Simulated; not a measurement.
Formation energy of the bound charge states of V_Al+V_O in corundum (start: the Al site; O 1.87 Å away; 120-site cell, 2×2×2 Γ-centred sampling) against the Fermi level, O-rich (Δμ(Al) = -7.45 eV, Δμ(O) = 0.00 eV; only phases computed here count, gases as isolated molecules at 0 K). The numbers are results of PBE, PAW (plane waves to 420 eV), not measurements.

Only the charges +1, 0 and −1 were run; more negative ones, with electrons in the oxygen vacancy, may lie lower high in the gap.

Set-up: 120-site cell; 2×2×2 Γ-centred k-points; host gap 5.85 eV; charged states image-corrected; finite-size errors of tenths of an eV; flagged in the runs: a host whose relaxation on this sampling wasn't shown to rest.

```tsv
E_F − E_VBM (eV)	q = +1	q = 0	q = −1
0.00	3.96	4.31	5.18
0.73	4.69	4.31	4.45
1.46	5.43	4.31	3.72
2.19	6.16	4.31	2.99
2.92	6.89	4.31	2.26
3.66	7.62	4.31	1.53
4.39	8.35	4.31	0.79
5.12	9.08	4.31	0.06
5.85	9.81	4.31	-0.67
```

Crossings of the lowest lines among these three charges: (+1/0) at 0.35 eV; (0/−1) at 0.87 eV.
